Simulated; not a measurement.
Take Mg2Sn (space group Fm-3m, No. 225; a = 6.664 Å; relaxed with 0.1 eV smearing) as the base. Axes: x, y, z lie along the cube axes.

Structures relaxed with LDA, without spin-orbit coupling.

Base:

Simulated powder pattern, Cu Kα, λ = 1.54184 Å (kinematic, ideal powder, no thermal factors, no anomalous dispersion; the 8 strongest lines at most, above 2 %, up to 2θ = 90°):

```csv
2θ (°),I/Imax (%),hkl
23.12,100,(111)
26.76,16,(200)
38.20,83,(220)
45.12,50,(311)
60.57,20,(331)
69.05,27,(422)
73.90,15,(511)
86.38,15,(531)
```

One thing is altered: tensile biaxial strain of 2.50 % in the plane normal to [001], as in epitaxy on a mismatched substrate; the out-of-plane cell vector and the atoms relax.

Problem. Where do the lines fall after the change?

Solution. 
Simulated powder pattern, Cu Kα, λ = 1.54184 Å (kinematic, ideal powder, no thermal factors, no anomalous dispersion; the 8 strongest lines at most, above 2 %, up to 2θ = 90°):

```tsv
2θ (°)	I/Imax (%)	hkl
22.89	100	(111)
26.09	11	(200)
37.23	29	(220)
38.10	54	(202)
44.16	35	(311)
45.65	16	(113)
60.32	13	(313)
67.71	19	(422)
```

The indices refer to the base's conventional cell; one index is shown for lines that coincide. The space group is now I4/mmm (No. 139).

Stability against distortions was not tested.
